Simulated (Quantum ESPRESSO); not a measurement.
A self-consistent single point of SrNi₂As₂ (I4mm, 5 atoms in the cell) with Quantum ESPRESSO.

Method: LDA (PZ), PSlibrary PAW (LDA) pseudopotentials (plane waves; Quantum ESPRESSO).

```
Sr(NiAs)2
1.0
    2.04681    -2.04681     5.52308
    2.04681     2.04681     5.52308
   -2.04681    -2.04681     5.52308
Sr Ni As
1 2 2
Direct
  0.00000   0.00453   0.00453
  0.50000   0.25000   0.75000
  0.50000   0.75000   0.25000
  0.00000   0.64527   0.64527
  0.00000   0.35473   0.35473
```

Reference input (self-consistent single point, DFT, LDA (PZ), plane waves, PSlibrary PAW (LDA) pseudopotentials): ecutwfc = 50 Ry; ecutrho = 350 Ry; occupations = smearing; smearing = fermi-dirac; degauss = 0.0073499 Ry; K_POINTS = automatic 5 5 5 0 0 0; conv_thr = 1e-10 Ry; mixing_beta = 0.4. This run's input differs from it in these lines:

```diff
@@ -16,5 +16,3 @@
    ecutrho = 350,
-   occupations = 'smearing',
-   smearing = 'fermi-dirac',
-   degauss = 0.0073499,
+   occupations = 'tetrahedra_opt',
 /
@@ -35,3 +33,3 @@
 K_POINTS {automatic}
-5 5 5  0 0 0
+9 9 9  0 0 0
```

Log, with long lists cut:

```
     Self-consistent Calculation

     iteration #  1     ecut=    50.00 Ry     beta= 0.40

     total energy              =    -953.51569133 Ry
     estimated scf accuracy    <       1.44611350 Ry

     iteration #  2     ecut=    50.00 Ry     beta= 0.40

     total energy              =    -952.61928254 Ry
     estimated scf accuracy    <      18.71209068 Ry

     iteration #  3     ecut=    50.00 Ry     beta= 0.40

     total energy              =    -954.24977950 Ry
     estimated scf accuracy    <       0.04175976 Ry

   [... 10 blocks of this kind left out ...]

     iteration # 14     ecut=    50.00 Ry     beta= 0.40

     total energy              =    -954.26732014 Ry
     estimated scf accuracy    <          4.2E-10 Ry

     iteration # 15     ecut=    50.00 Ry     beta= 0.40
     End of self-consistent calculation

     the Fermi energy is     9.7263 ev

!    total energy              =    -954.26732014 Ry
     estimated scf accuracy    <          2.3E-11 Ry

     convergence has been achieved in  15 iterations

     Forces acting on atoms (cartesian axes, Ry/au):

     atom    1 type  1   force =     0.00000000    0.00000000   -0.00546006
     atom    2 type  2   force =     0.00000000    0.00000000    0.00188004
     atom    3 type  2   force =     0.00000000    0.00000000    0.00188004
     atom    4 type  3   force =     0.00000000    0.00000000    0.00711558
     atom    5 type  3   force =     0.00000000    0.00000000   -0.00541560

     Total force =     0.010809     Total SCF correction =     0.000006

          total   stress  (Ry/bohr**3)                   (kbar)     P=      -63.25
  -0.00042401   0.00000000   0.00000000          -62.37        0.00        0.00
   0.00000000  -0.00042401  -0.00000000            0.00      -62.37       -0.00
  -0.00000000   0.00000000  -0.00044189           -0.00        0.00      -65.00

   JOB DONE.
```

The run converged in 15 iterations. Against the reference run the free energy rises by 7.3 meV/atom, the pressure goes from -6.12 to -6.33 GPa and the largest force stays at 0.183 eV/Å. The full log also holds: “c_bands:  1 eigenvalues not converged”.

The starting cell comes from a database of computed structures (which also holds hypothetical and non-ambient phases and stackings), without a prior relaxation at this level. Its lattice was rescaled by up to half a per cent. One atom was moved a little off its site on purpose. Spin polarisation is off, so a magnetic state, if there is one, cannot be reached. With a pressure of about -6 GPa the cell is away from its equilibrium volume at this level.

Cost on one core of a shared machine: roughly 6 min.
